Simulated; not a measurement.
Surface: Si(100) 2x1 dimer surface, one row of 4 dimers, 5 layers, bottom layer H-capped and fixed, every top atom capped by H; cell 7.7 x 15.3 Å; two neighbouring H replaced by SH; about 5 Å thick over the host's atoms, 24 atoms held; the lower dihydride is canted and the layers over it are shifted sideways by a few tenths of an Å, alike in all states. Level of theory: PBE-D3(BJ) (plane waves to 420 eV, PAW). k mesh 2 x 1 x 1. The slab states were run without spin polarisation. No Hubbard U. Results hold for this slab, coverage and mesh. All energies are electronic energies at 0 K, without vibrations. Each state was relaxed from one prepared geometry.

One DMZ a cell is brought to Si(100)-2x1:H with two SH. Relaxed result near the molecule:

```
atom    x (Å)   y (Å)   z (Å)
------  -----  ------  ------
H(63)   3.344   8.484  10.079
S(64)   8.502   8.426   9.554
H(65)   8.677   7.113   9.847
Zn(a0)  5.371   8.829  12.746
C(a1)   3.707   9.817  12.775
H(a2)   3.706  10.602  12.006
H(a3)   2.851   9.154  12.581
H(a4)   3.546  10.294  13.752
C(a5)   7.033   7.843  12.832
H(a6)   7.211   7.450  13.843
H(a7)   7.012   6.992  12.136
H(a8)   7.884   8.485  12.564
```

Problem. What is the adsorption energy against the free DMZ and the slab before, and how much of it is dispersion?

Solution. -0.26 eV (negative: bound); the D3 term gives -0.23 eV of it. Its closest contacts to the rest of the cell: H(a3)...H(63) 2.64 Å, H(a7)...H(65) 2.83 Å, H(a2)...H(63) 2.89 Å.

Here DMZ is dimethylzinc.
